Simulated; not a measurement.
# HgSe, response to strain

Take HgSe in the zinc blende structure (space group F-43m, No. 216) as the base.

```yaml
crystal:
  lattice:
    - [0.00000, 3.12999, 3.12999]
    - [3.12999, 0.00000, 3.12999]
    - [3.12999, 3.12999, 0.00000]
  atoms:
    - { symbol: Hg, position: [0.00000, 0.00000, 0.00000] }
    - { symbol: Se, position: [0.75000, 0.75000, 0.75000] }
```

Cartesian axes are those of the cell as printed.

Strains are applied to the cell and any free atomic positions relax.

Method: PBE (plane waves to 420 eV, PAW, no spin-orbit coupling).

Notes on the quantities. pressure: mean of the normal stresses, compression positive; energy relative to the base: free energy F.

```csv
change,pressure,energy relative to the base,volume per atom
base,0.0 GPa,0 meV/atom,30.66 Å³
uniaxial strain ε_zz = −3.00 %,1.4 GPa,+4.6 meV/atom,29.74 Å³
uniaxial strain ε_zz = −2.50 %,1.1 GPa,+3.2 meV/atom,29.90 Å³
uniaxial strain ε_zz = −2.00 %,0.9 GPa,+2.0 meV/atom,30.05 Å³
uniaxial strain ε_zz = −1.50 %,?,?,30.20 Å³
uniaxial strain ε_zz = −1.00 %,0.4 GPa,+0.5 meV/atom,30.36 Å³
uniaxial strain ε_zz = −0.50 %,0.2 GPa,+0.1 meV/atom,30.51 Å³
uniaxial strain ε_zz = +0.50 %,-0.2 GPa,+0.1 meV/atom,30.82 Å³
uniaxial strain ε_zz = +1.00 %,-0.4 GPa,+0.5 meV/atom,30.97 Å³
uniaxial strain ε_zz = +3.00 %,-1.2 GPa,+4.4 meV/atom,31.58 Å³
```

### Question
Fill in the withheld entries from the trend.

### Answer

- uniaxial strain ε_zz = −1.50 %, pressure: 0.7 GPa
- uniaxial strain ε_zz = −1.50 %, energy relative to the base: +1.1 meV/atom

Whether these cells are dynamically stable was not tested. The final runs are not spin-polarised.

The program is an electronic-structure code.
